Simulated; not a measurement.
Most stable of the computed structures of the (100) surface of germanium against the chemical potentials. Δμ(H) counts from half an H2 molecule at 0 K. Candidates: 1 pair of surface atoms bonded, no caps; 1 pair of surface atoms bonded, H on every dangling bond; unpaired: 0 pairs of surface atoms bonded, no caps (1 Ge–Ge bonds formed; like top atoms buckled by 0.8 Å); unpaired: 0 pairs of surface atoms bonded, H on every dangling bond (like top atoms buckled by 1.1 Å); 1 pair of surface atoms bonded, H on 1 of 2 dangling bonds, none on a paired Ge at depth 0.0 Å [spin, 0.3 μB a cell]. Reservoirs: Ge: germanium. These are constructed structures in small cells; real faces may alloy, dewet or reconstruct in larger ones, and not all known structures of the face are among them. Slabs of about 17 Å with all that they carry, Fermi-Dirac smearing of 0.025 eV. Bottom of the slabs: built like the top, H on every dangling bond, free. Relaxed from the named starts with such symmetry as they have, on meshes of like density; energies extrapolated to zero smearing; no spin-orbit coupling, no U. Spin-polarised runs, if any, are marked in brackets, and their order is one that fits the cell; the others ran without spin.

Calculation: PBE (plane waves to 420 eV, PAW).

```
Δμ(H) (eV)                                          lowest structure
----------  --------------------------------------------------------
-2.0                                                               …
-1.5                         1 pair of surface atoms bonded, no caps
-1.0                         1 pair of surface atoms bonded, no caps
-0.5        1 pair of surface atoms bonded, H on every dangling bond
0.0                                                                …
```

Task: What belongs in the gaps?

Result: 
- -2.0, lowest structure: 1 pair of surface atoms bonded, no caps
- 0.0, lowest structure: 1 pair of surface atoms bonded, H on every dangling bond
